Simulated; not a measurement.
Cohesive energy of TaN (P-62m, No. 189) at several levels of theory

No measured value is used here.

```tsv
level (code)	value (eV/atom)	cell (Å³/atom)
PBE-D3(BJ)	8.31	11.28
r²SCAN+rVV10	8.00	11.29
HSE06	7.56	11.26
```

Free atoms are spin-polarised, in the lowest state found; at levels without +SOC their spin–orbit coupling is left out.  Density-functional levels without +SOC have no spin–orbit coupling, which shifts binding energies of heavy elements. HSE06: the free atom's electronic state is in doubt. Each level is taken at its own relaxed cell. Cutoffs and k meshes differ between the levels. The program's density-functional and Hartree–Fock values are scalar-relativistic unless marked +SOC, with PAW data made under PBE.

The program is an electronic-structure code.
